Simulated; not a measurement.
Partial pair distribution functions of a relaxed model of amorphous B12Te40, broadened by 0.06 Å; density 5.86 g/cm³. Method: PBE, scalar-relativistic without spin-orbit coupling, PAW (unnamed code default set, large-core Te) (plane waves to 420 eV).

The cell was made by melting and quenching with the CHGNet potential and then relaxed with DFT. The hot cell started wider than the set density and was brought back towards it in steps. It is the lowest in DFT energy of 2 quenches. It is a model cell: composition and starting density were chosen by hand, and all elements were melted together. No dispersion term was used. A short ab initio anneal came between quench and relaxation. Its density started from a set value of 5.86 and ended at 5.86 g/cm³. The quench (nominally 120 K/ps over its main leg) was far faster than any real one, so the model tends to hold more defects than a real film. A cell of this size samples the disorder only roughly. The volume was held where the preparation left it and the shape relaxed, at a PBE pressure of 1.6 GPa. Stress components on the final sampling reach 1.7 GPa. On a 2×2×2 Γ-centred mesh force components of up to 0.18 eV/Å stay, since the relaxation ran on one k-point at (1/4, 1/4, 1/4).

| r (Å) | g Te-Te | g B-Te | g B-B |
|---|---|---|---|
| 1.40 | 0.00 | 0.00 | 0.00 |
| 1.50 | 0.00 | 0.00 | 0.48 |
| 1.60 | 0.00 | 0.00 | 11.55 |
| 1.70 | 0.00 | 0.00 | 27.16 |
| 1.80 | 0.00 | 0.00 | 6.63 |
| 1.90 | 0.00 | 0.00 | 0.16 |
| 2.00 | 0.00 | 0.01 | 0.00 |
| 2.10 | 0.00 | 0.54 | 0.00 |
| 2.20 | 0.00 | 3.94 | 0.00 |
| 2.30 | 0.00 | 6.62 | 0.00 |
| 2.40 | 0.00 | 2.58 | 0.00 |
| 2.50 | 0.00 | 0.38 | 0.00 |
| 2.60 | 0.00 | 0.03 | 0.06 |
| 2.70 | 0.22 | 0.19 | 0.98 |
| 2.80 | 1.45 | 0.14 | 1.05 |
| 2.90 | 1.93 | 0.30 | 0.18 |
| 3.00 | 1.55 | 0.33 | 1.59 |
| 3.10 | 0.98 | 0.71 | 1.69 |
| 3.20 | 0.71 | 1.10 | 0.52 |
| 3.30 | 0.98 | 1.48 | 0.97 |
| 3.40 | 1.02 | 1.65 | 0.15 |
| 3.50 | 1.13 | 1.41 | 0.00 |
| 3.60 | 1.69 | 1.18 | 0.00 |
| 3.70 | 1.70 | 0.81 | 0.00 |
| 3.80 | 1.72 | 0.87 | 0.00 |
| 3.90 | 1.71 | 1.31 | 0.00 |
| 4.00 | 1.54 | 1.41 | 0.04 |
| 4.10 | 1.39 | 1.10 | 0.52 |
| 4.20 | 1.33 | 0.69 | 0.49 |
| 4.30 | 1.06 | 0.84 | 0.86 |
| 4.40 | 1.04 | 0.82 | 1.15 |
| 4.50 | 0.91 | 0.80 | 0.45 |
| 4.60 | 1.01 | 0.80 | 0.32 |
| 4.70 | 1.06 | 0.95 | 0.40 |
| 4.80 | 0.74 | 1.06 | 0.03 |
| 4.90 | 0.70 | 0.99 | 0.00 |
| 5.00 | 0.84 | 1.18 | 0.00 |
| 5.10 | 0.59 | 0.97 | 0.09 |
| 5.20 | 0.63 | 0.63 | 0.43 |
| 5.30 | 0.61 | 0.93 | 0.71 |
| 5.40 | 1.01 | 1.25 | 1.60 |
| 5.50 | 1.07 | 0.87 | 1.37 |
| 5.60 | 0.92 | 0.90 | 1.03 |

Within 3.16 Å each Te has 1.85 Te neighbours on average.
